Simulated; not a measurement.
Adsorption energy and surface dipole of F on the 1x1 (100) surface of monoclinic ZrO2 (cut with top plane 2 O), one in a 1x1 cell, started at the site 'hollow O-O-O', worked from the runs' numbers; total energies count from the potentials' own zero.

Host crystal: monoclinic ZrO2, with a band gap (PBE, scalar-relativistic without spin-orbit coupling).

All values below come from PBE (plane waves to 420 eV, PAW).

Model: 25-atom slab, 9.4 Å thick at the start under the adsorbate (thin: gaps and levels are the slab's own), 4x4x1 mesh, Fermi-Dirac 0.01 eV, dipole correction, 12 atoms held, the rest relaxed; no symmetry held; spin-polarised, ending with about 1.0 μB a cell, a value that depends on the mesh; orders that need a larger cell were not tried, no spin-orbit, no U, no dispersion correction. The slab shows no gap over 0.04 eV on its mesh. At the end it is bonded to Zr. In PBE it is, or lies within 0.03 eV of, the lowest of the starts that converged.

| quantity | value |
|---|---|
| slab with the adsorbate | -43394.538 eV |
| clean slab, same cell and mesh | -42587.328 eV |
| reference, ½ F2(g) | -805.593 eV |
| area of the cell | 28.19 Å² |
| change of the step from the bottom to the top vacuum level | 1.519 eV |

What is the adsorption energy against this reference?

E(slab + adsorbate) − E(slab) − E(reference) = -1.62 eV, so in this state the adsorbate is more stable than in the reference, at a coverage of 3.55 a nm².

What dipole does adsorption add to the slab along the outward normal (Helmholtz relation, ε₀ = 0.005526 e/(V·Å))?

p = −ε₀·A·ΔV = -0.237 e·Å = -1.14 D; its negative end points to the vacuum, which raises the vacuum level.
